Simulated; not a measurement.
Input for (SiC)3/(AlN)1 wurtzite (0001) superlattice on AlN (SiC held in this type, which need not be the stable form):

Input:
```yaml
crystal:
  lattice:
    - [3.130199963, 0.0, 0.0]
    - [-1.565099982, 2.710832689, 0.0]
    - [0.0, 0.0, 10.042986625]
  atoms:
    - { symbol: Si, position: [0.3333333, 0.6666667, 0.0] }
    - { symbol: C, position: [0.3333333, 0.6666667, 0.188038] }
    - { symbol: Si, position: [0.6666667, 0.3333333, 0.2500505] }
    - { symbol: C, position: [0.6666667, 0.3333333, 0.4380885] }
    - { symbol: Si, position: [0.3333333, 0.6666667, 0.500101] }
    - { symbol: C, position: [0.3333333, 0.6666667, 0.688139] }
    - { symbol: Al, position: [0.6666667, 0.3333333, 0.7501264] }
    - { symbol: N, position: [0.6666667, 0.3333333, 0.9380125] }
basis:
  ecutwfc: 420
  ecutrho_ratio: 4
  xc_grid: 2
kpoints:
  mp_grid: { grid: [9, 9, 3] }
hamiltonian:
  xc: pbe
  dispersion: none
  pseudopotentials: { kind: paw }
scf:
  n_extra_bands: 8
  occupations: { method: fermi_dirac, width: 0.01 }
output:
  forces: true
  stress: true
  eigenstates:
    kpoints:
      - [0, 0, 0]
      - [0, 0, 0.5]
      - [0.333333333333, 0.333333333333, 0]
      - [0.5, 0, 0]
    e_range: [-4.0, 6.0]
    localisation: true
relax:
  f_tol: 0.02
  max_steps: 60
  cell: { fix: [a, b, angles], stress_tol: 0.08 }
```

Computed with PBE (plane waves to 420 eV, PAW). Spin–orbit coupling is left out. Its k-point mesh 9×9×3, Fermi–Dirac width 0.01 eV.

**Question.** What does the end of the output print (band table and long remarks left out, numbers rounded to eight decimals)?

**Answer.** 
```
SCF converged after 6 iterations
Free energy (F): -3583.269155 eV
Harris-Foulkes:  -3583.269155 eV  (|F-HF|=9.09e-13)
Internal energy: -3583.268005 eV  (E = F + TS)
E sigma→0 (E₀):  -3583.268580 eV
Entropy (-TS):   -0.001151 eV (-0.144 meV/atom)
Fermi energy:    10.147488 eV
--- Per-component energies (eV) ---
  E_band       = 87.331398
  E_kinetic    = 559.989922
  E_local      = -569.231260  (includes V_loc(G=0)·N_el)
  E_nonlocal   = 209.872700
  E_hartree    = 184.865071
  E_xc         = -415.912327
  E_vxc        = -432.883016  (∫ρ·V_xc dr)
  E_paw        = -2430.681204  (= ΣΔE_a)
  E_vpaw       = -50.147200  (= ΣTr[D̂ρ^β])
  E_aug_tail   = 0.000133  (compensation charges beyond the density's cutoff)
  E_ewald      = -1122.171040
  E_smearing   = -0.001151  (= −TS)
  E_closure    = 0.000000  (closes the sum)
  Σ components = -3583.269155   (vs F -3583.269155, Δ=0.00e0)
--- Forces (eV/Å), atoms counted from 1 ---
  atom   1  Si     0.00000000     0.00000000     0.01467397
  atom   2  C      0.00000000     0.00000000    -0.00877132
  atom   3  Si     0.00000000    0.00000000     0.00305833
  atom   4  C     0.00000000    0.00000000     0.00072430
  atom   5  Si     0.00000000     0.00000000    -0.00587170
  atom   6  C     0.00000000    0.00000000     0.01593151
  atom   7  Al    0.00000000    0.00000000    -0.00671248
  atom   8  N      0.00000000    0.00000000    -0.01303274
  max |Σ_I F_I| component: 1.41e-7 eV/Å
--- Stress (GPa, compression-positive) ---
       -1.125587      0.000000      0.000000
       0.000000      -1.125587       0.000000
       0.000000       0.000000      -0.014422
  P = ⅓ Tr σ = -0.7552 GPa (-7.552 kbar)
--- Relaxed structure (6 steps of the walk, 6 accepted, 1 SCFs on fresh bases) ---
  F+E_penalty+E_count = -3583.26915541 eV   max|allowed force component| = 1.593e-2 eV/Å   (the final SCF, on the basis selected at the relaxed cell)
  cell:  # Å, volume = 86.0605 Å³
    - [3.13019996, 0.0, 0.0]
    - [-1.56509998, 2.71083269, 0.0]
    - [0.0, 0.0, 10.14212669]
  atoms:
    - { symbol: Si, position: [0.33333333, 0.66666667, 0.00355897] }
    - { symbol: C, position: [0.33333333, 0.66666667, 0.18580696] }
    - { symbol: Si, position: [0.66666667, 0.33333333, 0.25326911] }
    - { symbol: C, position: [0.66666667, 0.33333333, 0.43644510] }
    - { symbol: Si, position: [0.33333333, 0.66666667, 0.50449458] }
    - { symbol: C, position: [0.33333333, 0.66666667, 0.68481373] }
    - { symbol: Al, position: [0.66666667, 0.33333333, 0.73663094] }
    - { symbol: N, position: [0.66666667, 0.33333333, 0.94753651] }
```

Cost: around 40 core-seconds (rough).
